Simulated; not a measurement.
Terminations of the (001) surface of zinc-blende GaAs, measured from the surface 'β2(2x4): two As dimers on top, one in the trench'. Atoms come from or go to: As: rhombohedral As, Ga: alpha gallium, H: ½ H2(g). ΔE is the energy of forming the row's surface from that one (negative: energy is released. Elemental As and Ga can't both be in equilibrium with GaAs: rows that add both also gain its heat of formation, and rows' order in ΔE isn't their order of stability on GaAs in equilibrium); the vacuum level's shift is aligned on the shared bottom. No zero-point or thermal terms. These are constructed structures in small cells; real faces may alloy, dewet or reconstruct in larger ones, and not all known structures of the face are among them. Slabs of about 13 Å, Fermi-Dirac smearing of 0.025 eV. Bottom of the slabs: anion dimers, one H a dimer. Relaxed from the named starts with such symmetry as they have, on meshes of like density; energies extrapolated to zero smearing; spin only where a row says so; no spin-orbit coupling, no U. Brackets mark spin-polarised runs, whose order is one that fits the cell. A dash marks a value that is undefined for that row (no clear gap, or no work function of a gapped slab) or was not read reliably on its mesh.

Computed with PBE (plane waves to 420 eV, PAW).

```tsv
surface	atoms added per 1x1	ΔE per 1x1 (eV)	slab gap (eV)	shift of the vacuum level (eV)
c(4x4): three As ad-dimers on a full As plane	+1.25 As, +0.25 Ga	…	0.75	-0.03
(2x4) single As dimer on a full Ga plane	-0.25 As, +0.25 Ga	0.16	–	-0.35
(2x2) full plane of buckled As dimers (like top atoms buckled by 0.6 Å)	+0.5 As, +0.25 Ga	-0.09	–	0.07
β(2x4): three As dimers	+0.25 As, +0.25 Ga	-0.13	–	0.28
(2x2) As dimers with one H each	+0.5 As, +0.25 Ga, +0.5 H	…	–	-0.28
α2(2x4): one As dimer on top, one in the trench	-0.25 As	0.13	–	-0.32
(2x4) single Ga dimer on a full Ga plane	-0.5 As, +0.5 Ga	…	–	-0.77
α(2x4): two As dimers and two Ga-Ga bonds	+0.25 Ga	…	–	-0.08
β2(2x4): two As dimers on top, one in the trench	none	0.00	–	0.00
(2x4) mixed Ga-As dimer on a full Ga plane	-0.375 As, +0.375 Ga	0.17	–	-0.54
(2x2) As dimers with two H each (1 As–As bonds broke; like top atoms buckled by 0.7 Å)	+0.5 As, +0.25 Ga, +1 H	-0.32	–	-0.38
```

Task: Complete the blanks.

Result: 
- c(4x4): three As ad-dimers on a full As plane, ΔE per 1x1 (eV): -0.43
- (2x2) As dimers with one H each, ΔE per 1x1 (eV): -0.38
- (2x4) single Ga dimer on a full Ga plane, ΔE per 1x1 (eV): 0.28
- α(2x4): two As dimers and two Ga-Ga bonds, ΔE per 1x1 (eV): 0.04
